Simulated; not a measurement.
```yaml
crystal:
  lattice:
    - [11.60379, -0.00134, 0.04607]
    - [0.00005, 3.86745, 0.06135]
    - [1.72594, 1.43402, 29.24029]
  atoms:
    - { symbol: Si, position: [0.68013, 0.05108, 0.08806] }
    - { symbol: Si, position: [0.34843, 0.05081, 0.08859] }
    - { symbol: Si, position: [0.01489, 0.05289, 0.08452] }
    - { symbol: Si, position: [0.52078, 0.07391, 0.04243] }
    - { symbol: Si, position: [0.19333, 0.07493, 0.04034] }
    - { symbol: Si, position: [0.85154, 0.07512, 0.03997] }
    - { symbol: Si, position: [0.83422, 0.50505, 0.18148] }
    - { symbol: Si, position: [0.49950, 0.50482, 0.18188] }
    - { symbol: Si, position: [0.16399, 0.50530, 0.18089] }
    - { symbol: Si, position: [0.67448, 0.52784, 0.13532] }
    - { symbol: Si, position: [0.33913, 0.52771, 0.13556] }
    - { symbol: Si, position: [0.00652, 0.52905, 0.13297] }
    - { symbol: Si, position: [0.65156, 0.95870, 0.27524] }
    - { symbol: Si, position: [0.31569, 0.95916, 0.27442] }
    - { symbol: Si, position: [0.98555, 0.95880, 0.27509] }
    - { symbol: Si, position: [0.49171, 0.98180, 0.22869] }
    - { symbol: Si, position: [0.15704, 0.98238, 0.22746] }
    - { symbol: Si, position: [0.82636, 0.98194, 0.22843] }
    - { symbol: Si, position: [0.80595, 0.41283, 0.36791] }
    - { symbol: Si, position: [0.46624, 0.41306, 0.36746] }
    - { symbol: Si, position: [0.13597, 0.41203, 0.36986] }
    - { symbol: Si, position: [0.64382, 0.43555, 0.32224] }
    - { symbol: Si, position: [0.30727, 0.43613, 0.32117] }
    - { symbol: Si, position: [0.97934, 0.43586, 0.32167] }
    - { symbol: Si, position: [0.62187, 0.87018, 0.45611] }
    - { symbol: Si, position: [0.28672, 0.86481, 0.46487] }
    - { symbol: Si, position: [0.95490, 0.86482, 0.46491] }
    - { symbol: Si, position: [0.45616, 0.89012, 0.41403] }
    - { symbol: Si, position: [0.12840, 0.88876, 0.41705] }
    - { symbol: Si, position: [0.80121, 0.88995, 0.41435] }
    - { symbol: Si, position: [0.76558, 0.31925, 0.54874] }
    - { symbol: Si, position: [0.44935, 0.31917, 0.54885] }
    - { symbol: Si, position: [0.10466, 0.31017, 0.56717] }
    - { symbol: Si, position: [0.61477, 0.34776, 0.50194] }
    - { symbol: Si, position: [0.27299, 0.34090, 0.51355] }
    - { symbol: Si, position: [0.95330, 0.34095, 0.51356] }
    - { symbol: Ba, position: [0.84938, 0.76938, 0.64670] }
    - { symbol: Ba, position: [0.33545, 0.76927, 0.64691] }
    - { symbol: Ti, position: [0.08971, 0.26031, 0.66433] }
    - { symbol: Ti, position: [0.59169, 0.26631, 0.65266] }
    - { symbol: O, position: [0.46971, 0.29037, 0.60468] }
    - { symbol: O, position: [0.99427, 0.28758, 0.60933] }
    - { symbol: O, position: [0.20182, 0.28769, 0.60938] }
    - { symbol: O, position: [0.72766, 0.29044, 0.60466] }
    - { symbol: O, position: [0.08851, 0.75939, 0.66658] }
    - { symbol: O, position: [0.59016, 0.76474, 0.65614] }
    - { symbol: Ba, position: [0.57546, 0.71757, 0.75166] }
    - { symbol: Ba, position: [0.07450, 0.71384, 0.75880] }
    - { symbol: Ti, position: [0.81814, 0.21871, 0.74942] }
    - { symbol: Ti, position: [0.33426, 0.21857, 0.74961] }
    - { symbol: O, position: [0.21243, 0.23898, 0.70793] }
    - { symbol: O, position: [0.71096, 0.24153, 0.70293] }
    - { symbol: O, position: [0.95206, 0.23893, 0.70800] }
    - { symbol: O, position: [0.45533, 0.24140, 0.70318] }
    - { symbol: O, position: [0.82213, 0.71477, 0.75710] }
    - { symbol: O, position: [0.32532, 0.71478, 0.75710] }
    - { symbol: Ba, position: [0.31034, 0.66790, 0.85234] }
    - { symbol: Ba, position: [0.80721, 0.66803, 0.85210] }
    - { symbol: Ti, position: [0.55981, 0.16987, 0.84851] }
    - { symbol: Ti, position: [0.05832, 0.16734, 0.85354] }
    - { symbol: O, position: [0.94555, 0.18827, 0.81092] }
    - { symbol: O, position: [0.44532, 0.19162, 0.80409] }
    - { symbol: O, position: [0.68708, 0.19147, 0.80435] }
    - { symbol: O, position: [0.18473, 0.18805, 0.81135] }
    - { symbol: O, position: [0.55720, 0.66678, 0.85439] }
    - { symbol: O, position: [0.05631, 0.66277, 0.86268] }
    - { symbol: Ba, position: [0.03976, 0.61308, 0.96340] }
    - { symbol: Ba, position: [0.54202, 0.62028, 0.94868] }
    - { symbol: Ti, position: [0.29091, 0.12047, 0.94858] }
    - { symbol: Ti, position: [0.79340, 0.12083, 0.94791] }
    - { symbol: O, position: [0.67540, 0.14173, 0.90522] }
    - { symbol: O, position: [0.17098, 0.13806, 0.91299] }
    - { symbol: O, position: [0.42197, 0.14141, 0.90595] }
    - { symbol: O, position: [0.92518, 0.13810, 0.91284] }
    - { symbol: O, position: [0.30015, 0.61651, 0.95663] }
    - { symbol: O, position: [0.78077, 0.61695, 0.95566] }
```

The first 36 atoms are the substrate (Si), the rest the film (BaTiO3-t).

Method: PBE (plane waves to 420 eV, PAW). Spin–orbit coupling is left out; PBE gaps are too small against experiment. Its k-point mesh 2×6×1, Fermi–Dirac width 0.05 eV.

**Question.** Describe the bonding at the interfaces and give the slope of the mean potential energy in the substrate.

**Answer.** A periodic stack without vacuum, tetragonal BaTiO3 (1 0 1) on silicon (0 0 1) (film strained to the substrate, faces as cut): substrate slab Si36, film Ba8Ti8O24, surface cells [[-3, 0], [-1, -1]] and [[0, 2], [-1, 0]], film strained by -3.0 and +0.2 %, faces Si/Si and O/BaOTi as cut (like faces can put a slab off its formula).
* **interface area**: 44.9 Å²
* **period**: 29.21 Å
* **gaps between the outermost planes at the two interfaces**: 1.09 and 2.24 Å
* **Ba–Si contacts across the interfaces within 1.22 times the sum of covalent radii**: 10, mean 3.55 Å
* **O–Si contacts across the interfaces within 1.22 times the sum of covalent radii**: 4, mean 1.69 Å
* **Si–Ti contacts across the interfaces within 1.22 times the sum of covalent radii**: 3, mean 2.83 Å
* **two interfaces**: unlike
* **spin-polarised check at this geometry**: keeps a moment, energy -0.01 eV
* **slope of the mean potential energy in the substrate**: -4.2 MV/cm × e
